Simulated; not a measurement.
AlAs: pressure series

Start from AlAs in the wurtzite structure (space group P6_3mc, No. 186; a = 4.0412 Å, c = 6.6434 Å; a model cell, its experimental status unchecked).

Cell and atoms are relaxed at each pressure.

Computed with plane-wave PAW DFT at the PBE level (unnamed code 420 eV), scalar-relativistic without spin-orbit coupling, earlier PAW set.

| case | lattice parameter a | smallest direct gap |
|---|---|---|
| base | 4.041 Å | 1.70 eV |
| pressure −2 GPa | 4.085 Å | – |
| pressure −1 GPa | 4.062 Å | – |
| pressure 1.8 GPa | 4.007 Å | 1.78 eV |
| pressure 4.2 GPa | 3.966 Å | 1.88 eV |
| pressure 9 GPa | 3.898 Å | 2.06 eV |
| pressure 18 GPa | 3.798 Å | 2.33 eV |
| pressure 30 GPa | 3.697 Å | 2.63 eV |
| pressure 45 GPa | 3.596 Å | 2.66 eV |
| pressure 60 GPa | 3.507 Å | 2.66 eV |

Load acts through the strain it causes; cell and atoms are relaxed under it. Whether these cells are dynamically stable was not tested. Competing high-pressure phases were not computed. This is not the structure that AlAs has at room temperature and ambient pressure.
